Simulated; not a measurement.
# GaCuSe2: response to strain

Base system: GaCuSe2 in the chalcopyrite structure (space group I-42d, No. 122; a = 5.6719 Å, c = 11.2625 Å). Axes: x, y, z lie along a, b, c of the conventional cell.

Strains are applied to the cell and any free atomic positions relax; under biaxial strain the out-of-plane vector relaxes too.

Method: PBE (PAW; 420 eV plane waves; no spin-orbit coupling).

Notes on the quantities. pressure: mean of the normal stresses, compression positive.

| case | shortest interatomic distance | pressure | band gap |
|---|---|---|---|
| base | 2.430 Å | 0.0 GPa | zero |
| biaxial strain −0.62 %, plane normal [001], relaxed out of plane | 2.424 Å | 0.3 GPa | zero |
| isotropic strain −4.67 % | 2.310 Å | 12.2 GPa | 0.62 eV |
| isotropic strain −3.63 % | 2.336 Å | 8.7 GPa | 0.46 eV |
| uniaxial strain ε_xx = −5.24 % | 2.384 Å | 3.6 GPa | 0.17 eV |
| uniaxial strain ε_yy = −0.81 % | 2.423 Å | 0.5 GPa | zero |
| uniaxial strain ε_zz = −3.32 % | 2.404 Å | 2.2 GPa | 0.10 eV |

Stability against distortions was not tested. All final runs are without spin polarisation. Gaps under 0.05 eV, about the width of the smearing, are given as zero. The zero or small gap of GaCuSe2 can change with the level of theory.
